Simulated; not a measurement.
Take TiO2 in the rutile structure (space group P4_2/mnm, No. 136) as the base.

```
TiO2
1.0
    4.59734     0.00000     0.00000
    0.00000     4.59734     0.00000
    0.00000     0.00000     2.95429
Ti O
2 4
Direct
  0.00000   0.00000   0.00000
  0.50000   0.50000   0.50000
  0.30461   0.30461   0.00000
  0.80461   0.19539   0.50000
  0.19539   0.80461   0.50000
  0.69539   0.69539   0.00000
```

Method: r2SCAN (PAW, no spin-orbit coupling), earlier PAW set.

Base values:

| Quantity | Value |
|---|---|
| Gap character | direct at Γ |
| Lattice parameter a | 8.688 bohr |
| Band gap | 2.22 eV |
| Electron mass | 0.58, 1.2, 1.2 mₑ (at Γ) |

Modification: cell and atoms relaxed at a pressure of 0.3 GPa.

**Question.** What happens to the gap character?

**Answer.** The gap character remains direct at Γ.

**Question.** How does this affect the lattice parameter a?

**Answer.** The lattice parameter a falls by 0.0044 bohr, from 8.688 bohr to 8.683 bohr.

**Question.** Estimate the effect on the band gap.

**Answer.** The band gap hardly moves (2.22 eV against 2.23 eV).

**Question.** How does this affect the electron mass?

**Answer.** The electron mass (principal values) stays 0.58, 1.2, 1.2 mₑ (at Γ).

Load acts through the strain it causes; cell and atoms are relaxed under it. Effective masses come from finite differences of ±0.01 Å⁻¹. No phonon test of stability was made. All final runs are without spin polarisation.
